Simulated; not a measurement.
## A computed series for LiF: response to strain

The reference is LiF in the rock salt structure (space group Fm-3m, No. 225; a = 4.068 Å). Axes: x, y, z lie along the cube axes.

Strains are applied to the cell and any free atomic positions relax; under biaxial strain the out-of-plane vector relaxes too.

Level of theory: PBE, no spin-orbit coupling.

Candidates:
(a) biaxial strain +3.00 %, plane normal [001], relaxed out of plane
(b) biaxial strain −3.00 %, plane normal [001], relaxed out of plane
(c) biaxial strain −1.50 %, plane normal [001], relaxed out of plane
(d) biaxial strain +1.50 %, plane normal [001], relaxed out of plane
(e) biaxial strain +2.50 %, plane normal [001], relaxed out of plane

For the base:

```
Property    Value
--------  -------
Band gap  8.83 eV
```

Q: Order them by band gap, highest first.

A: (b) biaxial strain −3.00 %, plane normal [001], relaxed out of plane (9.03 eV), (c) biaxial strain −1.50 %, plane normal [001], relaxed out of plane (8.93 eV), (d) biaxial strain +1.50 %, plane normal [001], relaxed out of plane (8.66 eV), (e) biaxial strain +2.50 %, plane normal [001], relaxed out of plane (8.54 eV), (a) biaxial strain +3.00 %, plane normal [001], relaxed out of plane (8.48 eV)

No phonon test of stability was made.
